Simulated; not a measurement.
Start from Na in the bcc (W type) structure (space group Im-3m, No. 229; a = 4.1968 Å). Axes: x, y, z lie along the cube axes.

All numbers come from PBE/PAW, no spin-orbit coupling, earlier PAW set.

Before the change:

| Quantity | Result |
|---|---|
| Band gap | zero |

Now apply this change: a free-standing slab of 2 layers (2 atoms, 1 a layer) is cut normal to [110], with 15 Å of vacuum and the in-plane cell held at bulk; forces were under the threshold from the start, so the atoms kept their bulk positions.

How does this affect the excess energy per area of both faces?

The excess energy per area of both faces (slab less bulk energy over the cell's area: twice a surface energy) amounts to 0.42 J/m².

What does the calculation give for the band gap after the change?

The band gap is still zero.

The excess energy carries the mismatch between the slab's and the bulk's meshes. No phonon test of stability was made.
